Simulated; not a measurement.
**GaAs under load (space group R3m): band-edge transport data**

Here is the system:

```
GaAs
1.0
    0.02066     2.84525     2.84525
    2.84525     0.02066     2.84525
    2.84525     2.84525     0.02066
Ga As
1 1
Direct
  0.00049   0.00049   0.00049
  0.24951   0.24951   0.24951
```

Method: PBE with spin-orbit coupling, rigid bands (plane waves, PAW). Condition of this run: uniaxial stress along [111] of -1.2 GPa (compression positive) (the target of the relaxation). Cell: cell and atoms relaxed with PBEsol, then loaded as said.

- band gap: 0.32 eV
- hole conductivity mass (300 K, dilute): 0.36 mₑ
- effective density of states N_v (300 K): 5.8e18 cm⁻³
- density-of-states mass, holes: 0.38 mₑ
- Seebeck coefficient, p-type 1e19 cm⁻³, 300 K: 230 μV/K

Rigid bands; masses and Seebeck coefficients take one relaxation time τ for all states and one kind of carrier; polarons and phonon drag are left out. Geometry: cell and atoms relaxed with PBEsol.
